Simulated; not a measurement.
## O vacancy + 2 H (an ordered model of crystalline InGaZnO4 (ordered Ga and Zn layers) host)

Computed with PBE, PAW (plane waves to 420 eV). The supercell holds 189 host sites (3×3×1 repeats of a cell of 21 atoms), with a 2×2×1 Γ-centred k-point sampling for the final energies. Sites at the start: the O(1) site; 2 H inside the vacancy, close to the site of the missing O. Energies of charged states are corrected for periodic images (point charge plus alignment at distant sites). Dielectric constants: PBE linear response of the host. Host gap at this level: 1.11 eV. A cell of this size leaves errors of a few tenths of an eV. Levels are measured in PBE's own, too narrow, gap. Each state is the lowest found from its start.

The name describes the start; the neighbours show where the atoms ended.

Charges with a result: +2, 0. Others weren't obtained, and one of them could lie lower, also by skipping a charge.

```
charge         moment (μB)  point group  largest move off a lattice site (Å)  neighbours of the last H atom of the defect at the end (Å)  image correction with alignment (eV)
------  ------------------  -----------  -----------------------------------  ----------------------------------------------------------  ------------------------------------
+2      not spin-polarised          C3v                                 0.28   H 0.78, Ga 2.26, Ga 2.26, Ga 2.27, O 2.33, O 2.33, O 2.34                                  0.32
0       not spin-polarised            –                                 0.14                                    Ga 1.62, Ga 1.77, H 2.03                                  0.00
```

Point groups are those of the whole cell at tolerances of 0.03 and 0.1 Å ("near" where only the looser one holds); none is given for the neutral state, whose geometry hadn't settled.

Flagged in the runs: a host whose relaxation on this sampling wasn't shown to rest.
